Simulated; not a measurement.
Given:

End structure of the (113) surface of silicon (in the relaxation 1 Si–Si bonds formed), 1 pair of surface atoms bonded, C on one of 4 atoms under the surface, no caps (bottom of the slab: built like the top, H on every dangling bond, free):

```yaml
crystal:
  lattice:
    - [7.73575, 0.00000, 0.00000]
    - [1.93394, 6.41414, 0.00000]
    - [0.00000, 0.00000, 31.50000]
  atoms:
    - { symbol: Si, position: [0.08901, 0.01057, 0.30541] }
    - { symbol: Si, position: [0.40327, 0.00538, 0.30491] }
    - { symbol: Si, position: [0.40117, 0.35658, 0.31457] }
    - { symbol: Si, position: [0.91887, 0.36326, 0.31525] }
    - { symbol: Si, position: [0.13528, 0.46823, 0.35518] }
    - { symbol: Si, position: [0.63709, 0.44367, 0.35151] }
    - { symbol: Si, position: [0.53908, 0.81037, 0.36525] }
    - { symbol: Si, position: [0.05008, 0.82818, 0.36740] }
    - { symbol: Si, position: [0.27608, 0.90788, 0.40817] }
    - { symbol: Si, position: [0.76871, 0.91104, 0.40329] }
    - { symbol: Si, position: [0.68019, 0.27250, 0.41803] }
    - { symbol: Si, position: [0.18271, 0.27422, 0.41944] }
    - { symbol: Si, position: [0.40987, 0.36604, 0.45832] }
    - { symbol: Si, position: [0.90734, 0.36298, 0.45774] }
    - { symbol: Si, position: [0.81703, 0.72906, 0.46972] }
    - { symbol: Si, position: [0.31857, 0.72716, 0.47256] }
    - { symbol: Si, position: [0.54545, 0.81818, 0.51038] }
    - { symbol: Si, position: [0.04545, 0.81818, 0.51038] }
    - { symbol: Si, position: [0.95455, 0.18182, 0.52347] }
    - { symbol: Si, position: [0.45455, 0.18182, 0.52347] }
    - { symbol: Si, position: [0.68609, 0.27095, 0.56519] }
    - { symbol: Si, position: [0.17883, 0.27322, 0.56101] }
    - { symbol: Si, position: [0.09231, 0.63341, 0.57503] }
    - { symbol: Si, position: [0.59401, 0.64342, 0.57622] }
    - { symbol: Si, position: [0.82729, 0.71964, 0.61666] }
    - { symbol: Si, position: [0.31752, 0.72345, 0.61509] }
    - { symbol: Si, position: [0.20801, 0.09617, 0.62680] }
    - { symbol: Si, position: [0.76241, 0.09005, 0.63274] }
    - { symbol: C, position: [0.96542, 0.17541, 0.66183] }
    - { symbol: Si, position: [0.45744, 0.16149, 0.66577] }
    - { symbol: Si, position: [0.35089, 0.51832, 0.67900] }
    - { symbol: Si, position: [0.88463, 0.48376, 0.67588] }
    - { symbol: Si, position: [0.07886, 0.62606, 0.71898] }
    - { symbol: Si, position: [0.57943, 0.65407, 0.69843] }
    - { symbol: Si, position: [0.40109, 0.97217, 0.72507] }
    - { symbol: Si, position: [0.10575, 0.94758, 0.69723] }
    - { symbol: H, position: [0.04138, 0.91691, 0.26532] }
    - { symbol: H, position: [0.49105, 0.91502, 0.26391] }
    - { symbol: H, position: [0.37128, 0.46933, 0.27265] }
    - { symbol: H, position: [0.89176, 0.47753, 0.27352] }
```

Model: 40-atom slab, 15.3 Å thick at the start with caps and adatoms, 4x5x1 mesh, Fermi-Dirac 0.025 eV, dipole correction, 4 atoms held, the rest relaxed; no symmetry held; no spin, no spin-orbit, no U. In PBE it lies 0.46 eV a 1x1 cell over the lowest computed structure of the same composition (1 pair of surface atoms bonded, C on one of 4 surface atoms, no caps).

Problem. What highest filled level below the top vacuum level does the program with PBE give?

Solution. 4.95 eV

Problem. What is the computed gap of the slab on its k-mesh (PBE)?

Solution. 0.29 eV
